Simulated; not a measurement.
**Migration barriers: interstitial Al in wurtzite AlN, charge state +3**

Defect migration in wurtzite AlN: interstitial Al, charge state +3. Computed with PBE, PAW (plane waves to 420 eV).

Cell of 192 host sites held at the relaxed PBE lattice; the Γ point alone; Fermi-Dirac width 0.01 eV, spin-restricted; finite-size errors left in. No zero-point or tunnelling terms. The charge state is imposed; whether it is stable for some Fermi level was not computed. Sites that were not tried may lie lower.

Barriers: single points on a 2×2×2 k-point mesh shifted by half a step along c at the bands' geometries.

```json
[
 {"Route": "several atoms move together, Al the farthest", "Start site over the lowest site run (eV)": "0.00", "Hop (Å)": "2.51", "Forward barrier (eV)": "2.31", "Backward barrier (eV)": "2.31", "Neighbours at the start": "3 Al at 2.36; 3 N at 1.91, 3 N at 2.31 Å", "Neighbours at the saddle": "3 Al at 2.25; 3 N at 1.80 Å", "Saddle order": "not checked, on a symmetry element", "Forward, on the band's own sampling (eV)": "2.33"}
]
```

Paths come from climbing-image nudged elastic band runs.  A band can be held on a symmetry element, so unchecked saddle points there may be too high. A further band (several atoms move together, Al the farthest, 2.11 Å) gave 1.60 eV forward on its own sampling, and 1.58 eV on the denser mesh. The hop in the table is therefore not the easiest motion found.
